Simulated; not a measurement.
A run: CdTe with a change (Te → Se); PBEsol, no spin-orbit coupling.

Input:

Input:
```yaml
crystal:
  lattice:
    - [0, 3.0409246285, 3.0409246285]
    - [3.0409246285, 0, 3.0409246285]
    - [3.0409246285, 3.0409246285, 0]
  atoms:
    - { symbol: Se, position: [0.75, 0.75, 0.75] }
    - { symbol: Cd, position: [0, 0, 0] }
basis: { ecutwfc: 420, ecutrho_ratio: 4, xc_grid: 2, fft_grid_basis: typed }
kpoints: { mp_grid: { grid: [9, 9, 9] } }
hamiltonian:
  xc: pbesol
  dispersion: none
  pseudopotentials: { kind: paw }
scf: { occupations: { method: fermi_dirac, width: 0.05 }, convergence: { dr2_threshold: 0.0000000002 } }
output: { forces: true, stress: true }
checkpoint: { write: state.ck, write_every: 1000 }
```

Output (explanatory and most iteration lines left out):

```
Pseudopotential: Se, paw, valence charge 16
Pseudopotential: Cd, paw, valence charge 20
Crystal: 2 atoms, lattice volume = 56.240 Å³
Basis set: ecut = 420 eV, 1067 PW (Γ), exchange–correlation on 60×60×60 points (8 copies of the dense FFT grid, shifted against one another)
Bands: 22, of which v1, the nominal top of the filled ones, is band 18 counted from 1 (17 counted from 0)
Symmetry: 24 space group operations
Space group: F-43m (ITA 216), of the structure as read, at distance tolerance 3.8e-5 Å
k-points: 35 of 729 (time reversal used)
Functional: x = pbesol(κ = 0.804, μ = 0.12345679012345678), c = pbesol(β = 0.046)
SCF iter   1: F=—  HF=-13609.413123 eV  |F-HF|=—  |Δ(HF+E_count)|=         —  Δρ=4.34e-3  dr2=1.30e-2  ethr=1.77e-3  ⟨swp⟩=5.9  Hψ=3308  notcnv=0
SCF iter   2: F=—  HF=-13609.409585 eV  |F-HF|=—  |Δ(HF+E_count)|=   3.54e-3  Δρ=1.07e-3  dr2=2.79e-4  ethr=3.61e-5  ⟨swp⟩=2.0  Hψ=1505  notcnv=0
SCF 1 converged in 9 iterations: F = -13609.409653 eV  dr2 = 6.76e-13
SCF converged after 9 iterations
Free energy (F): -13609.409653 eV
Internal energy: -13609.409619 eV  (E = F + TS)
E sigma→0 (E₀):  -13609.409636 eV
Entropy (-TS):   -0.000034 eV (-0.017 meV/atom)
Fermi energy:    7.632033 eV
--- Forces (eV/Å), atoms counted from 1 ---
  atom   1  Se     0.00000000    -0.00000000    -0.00000000
  atom   2  Cd    -0.00000000     0.00000000    -0.00000000
--- Stress (GPa, compression-positive) ---
       -0.003989       0.000000      -0.000000
        0.000000      -0.003989       0.000000
       -0.000000       0.000000      -0.003989
  P = ⅓ Tr σ = -0.0040 GPa (-0.040 kbar)
```

Relaxations can't break the symmetry they start with, and stability was not tested.
